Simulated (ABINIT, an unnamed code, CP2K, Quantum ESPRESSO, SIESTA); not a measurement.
# Code comparison for Y2C (P1, 3 atoms in the cell)

Self-consistent single point, at a second geometry (lattice scaled by 0.98). First geometry:

```yaml
crystal:
  lattice:
    - [1.81014, 1.04508, 6.11692]
    - [-1.81014, 1.04508, 6.11692]
    - [0.00000, -2.09016, 6.11692]
  atoms:
    - { symbol: Y, position: [0.77124, 0.73850, 0.71414] }
    - { symbol: Y, position: [0.27971, 0.25504, 0.24502] }
    - { symbol: C, position: [0.94905, 0.00647, 0.04084] }
```

Shared settings, as the unnamed code writes them: kpoints.mp_grid.grid = 6 6 6; scf.occupations.method = gaussian; scf.occupations.width = 0.272 eV. Potentials and cutoffs stand in the table.

```csv
code,model,ΔF from the first geometry (meV/atom),pressure (GPa),largest force (eV/Å),cutoff
Quantum ESPRESSO,"PBEsol, SSSP 1.1.2 efficiency (PBE) pseudopotentials",3.2,3.05,1.405,45 Ry
SIESTA,"GGA PBEsol, numerical atomic orbitals TZP, PseudoDojo PBEsol standard norm-conserving potentials (rewritten from UPF to PSML)",-4.2,2.31,1.534,grid 350 Ry
ABINIT,"PBEsol, PAW (JTH v2.0 PBE PAW, files made for PBE)",3.0,2.95,1.403,42 Ry
unnamed code,"PBEsol, PAW files made with PBE",2.9,3.02,1.403,420 eV
CP2K,"PBEsol, GPW, DZVP-MOLOPT-SR-GTH basis, GTH-PBE potentials (GTH_POTENTIALS)",5.0,3.41,1.399,grid 500 Ry
```

Size of the force on each atom (eV/Å): Sizes of forces hide their directions.

```json
[
 {"code": "Quantum ESPRESSO", "Y1": "0.734", "Y2": "0.999", "C3": "1.405"},
 {"code": "SIESTA", "Y1": "0.827", "Y2": "1.118", "C3": "1.534"},
 {"code": "ABINIT", "Y1": "0.735", "Y2": "0.997", "C3": "1.403"},
 {"code": "unnamed code", "Y1": "0.731", "Y2": "0.996", "C3": "1.403"},
 {"code": "CP2K", "Y1": "0.760", "Y2": "1.038", "C3": "1.399"}
]
```

The spread over the programs that give each value: ΔF from the first geometry within 9.2 meV/atom; pressure within 1.10 GPa; largest force within 0.135 eV/Å.

SIESTA and CP2K use small atom-centred bases, whose incompleteness enters pressures, forces and empty levels differently from a plane-wave cutoff. The unnamed code's pressure is given at a fixed set of plane waves, as the other plane-wave codes print theirs; with its correction for the finite basis it is 3.06 GPa. In the force vectors, SIESTA (by 0.130) lies more than 0.08 eV/Å from the median of the plane-wave programs.

The starting cell comes from a database of computed structures (which also holds hypothetical and non-ambient phases and stackings), without a prior relaxation at this level. Its atoms were displaced at random from the sites of space group no. 166. For this run, on top of that: lattice scaled by 0.98.

Keys are those of the unnamed code.
